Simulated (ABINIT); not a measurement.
One base run on InSb (P1, 2 atoms in the cell) and variants with one or two settings moved

```xyz
2
Lattice="0.0000 3.3166 3.3166 3.3166 0.0000 3.3166 3.3166 3.3166 0.0000" Properties=species:S:1:pos:R:3 pbc="T T T"
In    -0.0020     0.0154     0.0029
Sb     1.6603     1.6429     1.6554
```

Base run A: ABINIT 10.0.3 with PBE, PAW (JTH v2.0 PBE PAW), self-consistent single point.

Its settings: pseudos = [In.GGA_PBE-JTH.xml, Sb.GGA_PBE-JTH.xml]; ecut = 20 Ha; pawecutdg = 40 Ha; pawxcdev = 0; ixc = 11; occopt = 6; tsmear = 0.1 eV; ngkpt = 5 5 5; nshiftk = 1; shiftk = 0 0 0; potentials = JTH v2.0 PBE PAW; nband = 19; kptopt = 1; nstep = 100; tolvrs = 1e-10.

The starting cell comes from a database of computed structures (which also holds hypothetical and non-ambient phases and stackings), without a prior relaxation at this level. Its atoms were displaced at random from the sites of space group no. 216. The run gives no clean gap (levels at the Fermi energy touch, overlap or are partly filled at this smearing), which alone does not show that the compound is a metal.

ΔF is the free energy per atom less that of run A. 

Run A gave: pressure (GPa) -0.17; largest force (eV/Å) 0.170.

Runs:
- B: tsmear: 0.1 eV → 0.3 eV
- C: lattice scaled by 1.015
- D: tolvrs: 1e-10 → default; toldfe: default → 3.7e-12 Ha
- E: kptopt: 1 → 2
- F: occopt: 6 → 4
- G: iscf: default → 4
- H: pawntheta: default → 8; pawnphi: default → 9
- I: pawecutdg: 40 Ha → 20 Ha

Question: What does run I change against A?

Answer: The free energy drops by 1.1 meV/atom, the pressure moves little (-0.17 to -0.18 GPa) and the largest force hardly changes (0.170 to 0.169 eV/Å).

| run | ΔF (meV/atom) | pressure (GPa) | largest force (eV/Å) |
|---|---|---|---|
| A | 0.00 | -0.17 | 0.170 |
| B | 0.30 | -0.20 | 0.186 |
| C | 6.1 | -1.66 | 0.150 |
| D | 0.00 | -0.17 | 0.170 |
| E | 0.00 | -0.17 | 0.170 |
| F | 0.03 | -0.17 | 0.168 |
| G | 0.00 | -0.17 | 0.170 |
| H | 0.00 | -0.17 | 0.170 |
| I | -1.11 | -0.18 | 0.169 |
